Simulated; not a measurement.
Functionals compared on SiH3 on the 1x1 (0001) surface of hcp Ru, one in a 2x2 cell, started at the site 'hollow Ru-Ru-Ru', in the program (plane waves, PAW). The structure was relaxed with PBE; the other rows are single points on it, each with its references at the same level. Cutoff 420 eV (500 eV for r2SCAN).

Model: 20-atom slab, 6.3 Å thick at the start under the adsorbate (thin: gaps and levels are the slab's own), 6x6x1 mesh, Fermi-Dirac 0.1 eV, dipole correction, 8 atoms held, the rest relaxed; start symmetry kept, larger cells not searched; no spin, no spin-orbit, no U, no dispersion correction. At the end it is bonded to 3 Ru. In PBE this state lies 0.05 eV over the lowest of the starts that converged ('hollow Ru-Ru-Ru over Ru at depth 2.1 Å'). These notes are the PBE run's. Adsorption energies are against SiH4(g) − ½ H2(g). A negative adsorption energy means that the adsorbate is more stable on the surface than in its reference.

```tsv
functional	adsorption energy (eV)	rough cost of the single point
PBE	-1.51	–
RPBE	-0.99	about 80 core-seconds (a rough figure)
r2SCAN	___	around 2.2 core-minutes (rough)
```

**Question.** What belongs in the gap?

**Answer.** 
- r2SCAN, adsorption energy (eV): -1.68

The program is an electronic-structure code.
